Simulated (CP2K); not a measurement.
Worked example: self-consistent single point of LiH (I4mm, 2 atoms in the cell) in CP2K.

Method: PBE, GPW, DZVP-MOLOPT-PBE-GTH basis, GTH-PBE potentials (POTENTIAL_UZH) in CP2K.

The change in words: 1 x 1 x 1 supercell, one H atom moved by 0.02 angstrom along z of the conventional cubic cell (the direction a + b − c of the primitive cell below, not its Cartesian z). Reference geometry:
```
LiH
1.0
    2.89942     0.00000     0.00000
    1.44971     2.51097     0.00000
    1.44971     0.83699     2.36737
Li H
1 1
Direct
  0.00000   0.00000   0.00000
  0.50000   0.50000   0.50000
```

Reference input (self-consistent single point, DFT PBE, GPW, DZVP-MOLOPT-PBE-GTH basis, GTH-PBE potentials (POTENTIAL_UZH)): CUTOFF = 400 Ry; REL_CUTOFF = 60 Ry; SMEAR/METHOD = FERMI_DIRAC; ELECTRONIC_TEMPERATURE = 580.23 K; KPOINTS/SCHEME = MONKHORST-PACK 5 5 5; XC_FUNCTIONAL = PBE; Li/BASIS_SET = DZVP-MOLOPT-PBE-GTH-q3; Li/POTENTIAL = GTH-PBE-q3; H/BASIS_SET = DZVP-MOLOPT-PBE-GTH-q1; H/POTENTIAL = GTH-PBE-q1; METHOD = GPW; EPS_DEFAULT = 1e-11. This run's input differs from it in these lines:

```diff
@@ -71,3 +71,3 @@
       Li       0.00000000     0.00000000     0.00000000
-      H        0.50000000     0.50000000     0.50000000
+      H        0.50487800     0.50487800     0.49512200
     &END COORD
```

Output, abridged:

```
 SCF WAVEFUNCTION OPTIMIZATION

  Step     Update method      Time    Convergence         Total energy    Change
     1 NoMix/Diag. 0.40E+00      -     2.00022746        -8.1460664135 -8.15E+00
     2 Broy./Diag. 0.40E+00      -     0.07741397        -7.9802825906  1.66E-01
     3 Broy./Diag. 0.40E+00      -     0.19128406        -8.0782620580 -9.80E-02
     4 Broy./Diag. 0.40E+00      -     0.01041618        -8.0883851097 -1.01E-02
     5 Broy./Diag. 0.40E+00      -     0.00647435        -8.0856535150  2.73E-03
     6 Broy./Diag. 0.40E+00      -     0.00182920        -8.0857230574 -6.95E-05
   [... 2 lines left out ...]
     9 Broy./Diag. 0.40E+00      -     0.00000955        -8.0851676503 -8.93E-06
    10 Broy./Diag. 0.40E+00      -     0.00000523        -8.0851633494  4.30E-06
    11 Broy./Diag. 0.40E+00      -     0.00000177        -8.0851637452 -3.96E-07
    12 Broy./Diag. 0.40E+00      -     0.00000077        -8.0851645172 -7.72E-07
  *** SCF run converged in    12 steps ***

  Overlap energy of the core charge distribution:               0.00000000000000
  Self energy of the core charge distribution:                 -7.75745465670706
  Core Hamiltonian energy:                                      0.82500729106994
  Hartree energy:                                               1.05723019040345
  Exchange-correlation energy:                                 -2.20994734191716
  Electronic entropic energy:                                  -0.00000000000000
  Fermi energy:                                                 0.04158685433324

  Total energy:                                                -8.08516451715084
  Total energy (extrapolated to T->0):                         -8.08516451715084

                     Mulliken Population Analysis

   [... lines left out ...]

 STRESS| Analytical stress tensor [bar]
 STRESS|                        x                   y                   z
 STRESS|      x       -1.66659403250E+04   1.15204740643E+02  -1.04628148161E+02
 STRESS|      y        1.15204740643E+02  -1.67987615220E+04  -6.05019834893E+01
 STRESS|      z       -1.04628148161E+02  -6.05019834893E+01  -1.67559758221E+04
 STRESS| 1/3 Trace                                            -1.67402258897E+04
```

The run converged in 12 iterations. Against the reference run the free energy hardly moves (within 1 meV/atom), the pressure moves little (-1.68 to -1.67 GPa), the largest force goes from 0.000 to 0.020 eV/Å and the gap on the mesh stays at 4.256 eV. The 5 x 5 x 5 mesh misses the X point, where the band edges of rock-salt LiH lie, so the true PBE gap is clearly smaller.

The starting cell has typed, rounded lattice constants, without a prior relaxation at this level. Its lattice was rescaled by up to half a per cent. For this run, on top of that: 1 x 1 x 1 supercell, one H atom moved by 0.02 angstrom along the cubic z axis. Values carry the incompleteness of an atom-centred basis.

Cost on one core of a shared machine: roughly 70 s.
